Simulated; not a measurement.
Worked calculations on one periodic cell of amorphous germanium selenide (Ge₂₇Se₂₇): Ge27Se27, 54 atoms, volume 1499.8 Å³, made by a melt-quench on the CHGNet potential and relaxed with DFT. It is a model cell: composition and starting density were chosen by hand, and all elements were melted together. Cycles of charging were run to anneal it. All values below come from PBE, scalar-relativistic without spin-orbit coupling, PAW (unnamed code default set, large-core Se) (plane waves to 420 eV). Sampling: a 2×2×2 Γ-centred mesh; Fermi-Dirac width 0.05 eV; no spin polarisation. Its volume was held where the quench left it, its shape was free, and it stands at a mean pressure of 0.6 GPa with stress components up to 0.6 GPa; the relaxation ran on one k-point at (1/4, 1/4, 1/4). Its density went from a set 4.53 to 4.53 g/cm³. The cell is small and was quenched far faster than a real film, so it is one sample of the glass.

Total energies at the same level (extrapolated to zero smearing): the glass cell -185582.656 eV at 0.6 GPa; GeSe (Pnma), relaxed, -27494.6036 eV for 8 atoms.

Task: How much energy would crystallisation to that phase release at 0 K?

Result: Per atom: -185582.656/54 − (-27494.6036/8) = -3436.7159 − (-3436.8255) = +0.1096 eV. A formula unit has 2 atoms, so this is 2 × 0.1096 = 0.219 eV, or 21 kJ/mol (1 eV = 96.485 kJ/mol). Read it as an upper bound for a slowly cooled glass; no measured value is set beside it.

Neighbours within Ge-Ge 2.85 Å, Ge-Se 2.90 Å, Se-Se 2.76 Å count as bonded. Counted neighbours: Ge: 13 with 3, 14 with 4; Se: 12 with 2, 15 with 3.

Task: Set the mean coordination against the 8 − N rule, and count mechanical constraints (r/2 for stretching, 2r − 3 for bending at each atom with r ≥ 2) against the 3 degrees of freedom.

Result: The rule gives (27 × 4 + 27 × 2)/54 = 3.00; the cell has 164/54 = 3.04. Summing the constraints over the counted atoms gives 248.0/54 = 4.59 per atom, so by this count the network is rigid and over-constrained. The count takes every angle as intact, which overstates rigidity where angles are soft (at over-coordinated atoms).
